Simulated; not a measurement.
Consider CsSnI3 in the cubic perovskite structure (space group Pm-3m, No. 221; a = 6.130 Å).

Levels (PAW): PBEsol (420 eV, no SOC); HSE06 (420 eV, no spin-orbit coupling).

Its gap is 0.10 eV with PBEsol and 0.45 eV with HSE06.

Perturbation: an isotropic linear strain of +3.43 %; the atoms relax in the strained cell.

With PBEsol the gap becomes 0.54 eV.

If the HSE06 correction stayed the same, what would the HSE06 gap be, and what does the HSE06 run give?

A rigid correction of +0.35 eV gives 0.89 eV. The HSE06 run gives 0.95 eV, so the correction itself changes by +0.06 eV.

Single points use the geometry relaxed with PBEsol. HSE06 gaps are upper bounds (no full band path). With I present, leaving out spin-orbit coupling can change the band edges. Stability against distortions was not tested. Many cubic perovskites are stable only at high temperature; tilts and polar distortions were not tested. A zero or small gap of CsSnI3 can be the functional's error rather than a property of the material.
